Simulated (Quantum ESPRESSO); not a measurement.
Quantum ESPRESSO is run on C (P-1, 2 atoms in the cell), and the run fails. The aim is a self-consistent single point with DFT, PBEsol, plane waves, PSlibrary ultrasoft (PBE) pseudopotentials.

Cell that was meant: a = 2.1816 Å, b = 2.1816 Å, c = 3.5421 Å, α = 90.00°, β = 90.00°, γ = 120.00°.

Part of the input:

```fortran
   conv_thr = 1e-10,
/
ATOMIC_SPECIES
C     12.0110  C.pbe-n-rrkjus_psl.1.0.0
CELL_PARAMETERS {angstrom}
   2.18163300     0.00000000     0.00000000
  -1.09081600     1.88934900     0.00000000
```

Log, with long lists cut:

```
 %%%%%%%%%%%%%%%%%%%%%%%%%%%%%%%%%%%%%%%%%%%%%%%%%%%%%%%%%%%%%%%%%%%%%%%%%%%%%%
     Error in routine readpp (1):
     file ./C.pbe-n-rrkjus_psl.1.0.0 not found
 %%%%%%%%%%%%%%%%%%%%%%%%%%%%%%%%%%%%%%%%%%%%%%%%%%%%%%%%%%%%%%%%%%%%%%%%%%%%%%

     stopping ...
```

Task: Read the log: what does the program object to, and what is the fix?

Result: The fault is a potential or basis that cannot be found. The input names a file or set that is not where the program looks, or that does not exist under that name. To fix it, correct the name or place the file. The program stopped before any SCF iteration.

An input that runs soundly differs in these lines (not the only fix; some lines may just follow from the change or write a value another way):
```diff
-C     12.0110  C.pbe-n-rrkjus_psl.1.0.0
+C     12.0110  C.pbe-n-rrkjus_psl.1.0.0.UPF
```

With that input, the run converged in 7 iterations: free energy E − TS -327.8006 eV; Fermi level (on the code's own zero) 10.22 eV; pressure -13.94 GPa; largest force (vector length) 0.722 eV/Å (DFT, PBEsol, plane waves, PSlibrary ultrasoft (PBE) pseudopotentials).

On the sound input: the starting cell was generated: these elements placed on a structure prototype, without a prior relaxation; it need not be a known phase or ordering of this composition. Its atoms were displaced at random from the sites of space group no. 194. With a pressure of about -14 GPa the cell is away from its equilibrium volume at this level.
